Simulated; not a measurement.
Hg (R-3m, No. 166), treated with PBEsol (PAW).

The run printed, among other lines:

```
Relaxation: its limit of steps is 80 (relax.max_steps)
Crystal: 1 atoms, lattice volume = 22.986 Å³
Basis set: ecut = 520 eV, 643 PW (Γ), exchange–correlation on 48×48×48 points (8 copies of the dense FFT grid, shifted against one another)
Bands: 14, of which v1, the nominal top of the filled ones, is band 10 counted from 1 (9 counted from 0)
Symmetry: 12 space group operations
Space group: R-3m (ITA 166), of the structure as read, at distance tolerance 2.8e-5 Å
k-points: 781 of 8000
Functional: x = pbesol(κ = 0.804, μ = 0.12345679012345678), c = pbesol(β = 0.046)
SCF iter   1: F=—  HF=-13668.009788 eV  |F-HF|=—  |Δ(HF+E_count)|=         —  Δρ=3.26e-3  dr2=2.51e-3
SCF iter   2: F=—  HF=-13668.009497 eV  |F-HF|=—  |Δ(HF+E_count)|=   2.91e-4  Δρ=1.34e-3  dr2=4.31e-4
  ...
SCF 1 converged in 6 iterations: F = -13668.009360 eV  dr2 = 1.41e-10
Crystal: 1 atoms, lattice volume = 22.986 Å³
Basis set: ecut = 520 eV, 645 PW (Γ), exchange–correlation on 48×48×48 points (8 copies of the dense FFT grid, shifted against one another)
Initial density: handed on by an earlier stage of this run
SCF 2 converged in 4 iterations: F = -13668.010183 eV  dr2 = 3.41e-9
Crystal: 1 atoms, lattice volume = 22.986 Å³
Basis set: ecut = 520 eV, 633 PW (Γ), exchange–correlation on 48×48×48 points (8 copies of the dense FFT grid, shifted against one another)
SCF 3 converged in 4 iterations: F = -13668.010843 eV  dr2 = 1.28e-8
Crystal: 1 atoms, lattice volume = 22.986 Å³
SCF iter   4: F=—  HF=-13668.010852 eV  |F-HF|=—  |Δ(HF+E_count)|=  1.46e-11  Δρ=2.36e-7  dr2=8.32e-12
SCF iter   5: F=-13668.010852 eV  HF=-13668.010852 eV  |F-HF|=1.82e-12  |Δ(HF+E_count)|=  1.82e-12  Δρ=3.87e-8  dr2=1.38e-13
SCF 4 converged in 5 iterations: F = -13668.010852 eV  dr2 = 1.38e-13
SCF converged after 5 iterations
Free energy (F): -13668.010852 eV
Internal energy: -13668.008888 eV  (E = F + TS)
E sigma→0 (E₀):  -13668.009870 eV
Fermi energy:    15.253265 eV
--- Forces (eV/Å), atoms counted from 1 ---
  atom   1  Hg     0.00000000    -0.00000000    -0.00000000
--- Stress (GPa, compression-positive) ---
        1.586187      -0.000000      -0.007300
       -0.000000       1.602432      -0.000000
       -0.007300      -0.000000       1.599152
  P = ⅓ Tr σ = 1.5959 GPa (15.959 kbar)
```

### Question
Write an input file that produces this run.

### Answer
This is not unique; one that fits is 
Input:
```yaml
crystal:
  lattice:
    - [2.3682829457, -1.7610645255, -0.0504937192]
    - [2.3682829457, 1.7610645255, -0.0504937192]
    - [1.1180686221, 0.0, 2.7317731505]
  atoms:
    - { symbol: Hg, position: [0.0, 0.0, 0.0] }
basis:
  ecutwfc: 520
  ecutrho_ratio: 4
  xc_grid: 2
kpoints:
  mp_grid: { grid: [20, 20, 20] }
hamiltonian:
  xc: pbesol
  dispersion: none
  pseudopotentials: { kind: paw }
scf:
  occupations: { method: fermi_dirac, width: 0.05 }
output:
  forces: false
  stress: true
  eigenvalues: true
relax:
  f_tol: 0.004
  escape_saddle: false
  max_steps: 80
  cell: { stress_tol: 0.02, fix: [volume] }
```

The cell is one volume of an energy–volume scan, off the minimum.

The PAW data were made under PBE.

Note: the relaxation could not lower the start's symmetry, so the cell can be a saddle point above a distorted one.
